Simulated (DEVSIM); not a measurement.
System: Mo/Ta2O5/SiO2/n-Si capacitor, at 300 K.

| layer (left to right) | material | thickness (nm) | Nd (cm⁻³) |
|---|---|---|---|
| 1 | Ta2O5 | 2.70 | - |
| 2 | SiO2 | 1.10 | - |
| 3 | Si | 5500 | 1.1e16 |

Metal gate on the left, work function 4.6 eV. Fixed charge at the semiconductor interface 0 cm⁻² (in units of +e); no interface traps.

Constants are typed, rounded textbook-type inputs, not results; the design itself was drawn at random and stands for no fabricated device. Values at 300 K.

```tsv
parameter	Ta2O5	SiO2	Si
gap (eV)	4.4	9	1.124
affinity (eV)	3.3	0.9	4.05
permittivity	24	3.9	11.7
Nc (cm⁻³)	-	-	2.86e19
Nv (cm⁻³)	-	-	3.1e19
```

Model (solved in DEVSIM): 1D Poisson equation in equilibrium, Boltzmann statistics, complete ionisation; no quantum confinement or tunnelling. Metal contacts follow the ideal Schottky-Mott rule: no Fermi-level pinning, no interface dipoles.

The interface trap density was swept, all else fixed.

| interface trap density (cm^-2 eV^-1) | flat-band voltage (V) | minimum of the low-frequency capacitance (μF/cm²) | threshold voltage (band bending 2φF) (V) |
|---|---|---|---|
| 0 | 0.35 | 0.0395 | -0.39 |
| 1e10 | 0.35 | 0.0410 | -0.39 |
| 1e11 | 0.35 | 0.0548 | -0.39 |
| 3e11 | 0.35 | 0.0849 | -0.40 |
| 1e12 | 0.37 | 0.184 | -0.42 |
| 2e12 | 0.40 | 0.311 | -0.44 |

From the first row to the last the flat-band voltage goes from 0.35 to 0.40. From the first row to the last the minimum of the low-frequency capacitance goes from 0.0395 to 0.311.
